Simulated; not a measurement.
Defect: O vacancy in TiO2 (Pbcn), charge state +2. All values below come from PBE, PAW (plane waves to 420 eV).

96-site cell at the relaxed PBE lattice, the Γ point alone, smearing 0.01 eV, spin-restricted, no finite-size correction. Static, classical nuclei. The charge state is imposed; whether it is stable for some Fermi level was not computed. Forms of the defect that were not tried may lie lower.

Barriers: single points on a 2×2×2 k-point mesh shifted by half a step at the bands' geometries.

The step: a nearby O atom hops onto the vacant site; the atom moves 2.33 Å along (0.40, 0.00, -0.29) of the unit cell; the moving atom starts with neighbours Ti at 1.91, Ti at 2.00, Ti at 2.03 Å and ends with Ti at 1.91, Ti at 2.00, Ti at 2.03 Å.

Problem. Estimate the migration barrier of this step that PBE, PAW returns for this input.

Solution. 1.32 eV, the same both ways. At the saddle the moving atom has neighbours Ti at 1.81 Å. The saddle point's order was not checked.
